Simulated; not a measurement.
**Cd(Se,Te): Cd4Se3Te**

A 16-atom cell of Cd(Se,Te) started in the zinc blende structure, site fractions Se 0.750, Te 0.250, short-range order -0.11 in the first shell of the mixed sites (0 is random, a negative value favours unlike neighbours), space group Amm2 at the end, an ordered arrangement that its symmetry holds.

The mixing enthalpy is taken against the end members in the zinc blende type (which need not be the stable form of CdSe), relaxed in the same cell and mesh.

Computed with PBE (plane waves to 420 eV, PAW). No spin–orbit coupling; with elements this heavy it can move edges by tenths of an eV. Its k-point mesh 4×4×4, Fermi–Dirac width 0.01 eV.

```
Item                                                                                                   Result
----------------------------------------------------------  -------------------------------------------------
volume per atom                                                                                      31.31 Å³
Cd–Se bonds                                                      2.702 Å on average, from 2.676 to 2.725 (24)
Cd–Te bonds                                                       2.817 Å on average, from 2.809 to 2.825 (8)
mixing enthalpy per site of the mixed sublattice                                                       25 meV
departure of the mean lattice parameter from Vegard's line  under 0.15 %, inside the noise of the relaxations
PBE gap over the mesh and listed points off it                                                        0.24 eV
gap bowing from this cell (PBE)                                                                        1.5 eV
```

```xyz
16
Lattice="0.0000 6.3084 6.3084 6.2996 0.0026 6.3058 6.2996 6.3058 0.0026" Properties=species:S:1:pos:R:3 pbc="T T T"
Cd     0.0549     0.0608    -0.0608
Cd     3.0273     3.1529     0.0013
Cd     3.1638     0.0013     3.1529
Cd     6.3545     3.0934     3.2149
Cd     0.0549     3.2149     3.0934
Cd     3.0273     6.3071     3.1555
Cd     3.1638     3.1555     6.3071
Cd     6.3545     6.2476     6.3691
Se     1.5721     1.5650     1.5892
Te     4.7343     4.7300     1.5784
Se     4.7194     1.5784     4.7300
Se     7.8716     4.7434     4.7191
Se     1.5721     4.7191     4.7434
Te     4.7343     7.8842     4.7326
Se     4.7194     4.7326     7.8842
Se     7.8716     7.8976     7.8733
```
